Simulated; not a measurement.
Si on the 1x1 (111) surface of fcc Au (the real clean face reconstructs), one in a 2x2 cell, energies for each (29.9 Å²). Energies are against bulk silicon, per atom (not a free Si atom), so a positive value means less stable than bulk silicon and the clean slab, without zero-point or thermal terms; each row is named by its start.

Method: PBE (plane waves to 420 eV, PAW).

Problem. Which site binds most strongly?
(A) hollow Au-Au-Au over Au at depth 2.4 Å
(B) hollow Au-Au-Au over Au at depth 4.8 Å
(C) top Au

Solution. B, hollow Au-Au-Au over Au at depth 4.8 Å. Adsorption energies: hollow Au-Au-Au over Au at depth 4.8 Å 0.41 eV; hollow Au-Au-Au over Au at depth 2.4 Å 0.51 eV; top Au 1.71 eV.
